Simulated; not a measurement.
## Effect of electrons 5.0×10^20 cm⁻³ on MgS

Start from MgS in the rock salt structure (space group Fm-3m, No. 225; a = 5.1821 Å).

Perturbation: 0.0174 electrons added to each cell, a density of 5.0×10^20 cm⁻³, with a uniform compensating background at fixed cell and a 300 K Fermi–Dirac width.

Level of theory: PBEsol (PAW, without spin-orbit coupling). Γ-centred 25×25×25 mesh, Fermi–Dirac width 0.0259 eV.

```csv
quantity,base,changed,shift
gap between the host's bands,2.73 eV,2.73 eV,0.00 eV
gap character,"indirect, Γ → X","indirect, Γ → X",–
"valley order (the lowest conduction-band minima on the path, energy above the VBM, named in the base's zone)",X along ⟨100⟩ 2.73 eV; Γ 3.69 eV,X along ⟨100⟩ 2.73 eV; Γ 3.69 eV,–
Fermi level relative to the doped band's edge (positive inside the band; to 0.05 eV),–,+0.30 eV,–
```

Final structure:

```
CELL_PARAMETERS angstrom
      0.00000     2.59105     2.59105
      2.59105     0.00000     2.59105
      2.59105     2.59105     0.00000
ATOMIC_POSITIONS crystal
  Mg 0.00000 0.00000 0.00000
  S  0.50000 0.50000 0.50000
```
Cell charge -0.017395.

Carriers are added with a uniform compensating background; total energy and stress of such cells depend on the potential's zero and are not compared; many-body gap narrowing is missing at this level. Whether these cells are dynamically stable was not tested. The base started in P3_121 and relaxed to Fm-3m at this level.
